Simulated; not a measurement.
**alpha quartz: the defect Li interstitial**

These are PBE, PAW (plane waves to 420 eV) values and carry that method's errors. A supercell of 243 sites (3×3×3 repeats of a cell of 9 atoms) was used; the energies come from a Γ-point sampling of its zone. Site at the start: void with 4O nearest, no. 2. Charged cells carry a point-charge image correction with potential alignment at far atoms. Dielectric constants: PBE linear response of the host. Host gap at this level: 5.68 eV. A cell of this size leaves errors of a few tenths of an eV. PBE underestimates the host's gap, which shifts levels and can delocalise carriers. Spin–orbit coupling is left out. Each state is the lowest found from its start.

Formation energies E_f are given with the Fermi level at the valence-band maximum. Chemical conditions: O-rich (Δμ(Li) = -2.82 eV, bounded by Li2O2 (P6_3/mmc); only phases computed here count, gases as isolated molecules at 0 K); Si-rich (Δμ(Li) = -0.68 eV, bounded by Li2O (Fm-3m); only phases computed here count, gases as isolated molecules at 0 K). Reference phases: Li: bcc Li.

The name describes the start; the neighbours show where the atoms ended.

Charges with a result: +1, 0. Others weren't obtained, and one of them could lie lower, also by skipping a charge.

```csv
charge,moment (μB),point group,largest move off a lattice site (Å),neighbours of the last Li atom of the defect at the end (Å),image correction with alignment (eV),"E_f, O-rich (eV)","E_f, Si-rich (eV)"
+1,not spin-polarised,C2,0.14,"O 1.96, O 1.96, O 1.98, O 1.98, Si 2.59, Si 2.62",0.31,-1.53,-3.67
0*,quenched,–,0.13,"O 1.96, O 1.97, O 1.98, O 1.98, Si 2.59, Si 2.62",–,–,–
```

* At this level the carrier isn't localised at the defect: at charge 0 electrons occupy the conduction band. Such a state is shallow or no state of the defect, and this cell gives it no level.

Point groups are those of the whole cell at tolerances of 0.03 and 0.1 Å ("near" where only the looser one holds); none is given for unsettled states.

Starting moments that weren't kept: charge 0 began with 1 μB and ended with 0.0.

Flagged in the runs: a host whose relaxation on this sampling wasn't shown to rest, a strain field that reaches the edge of the cell, zone-centre sampling.
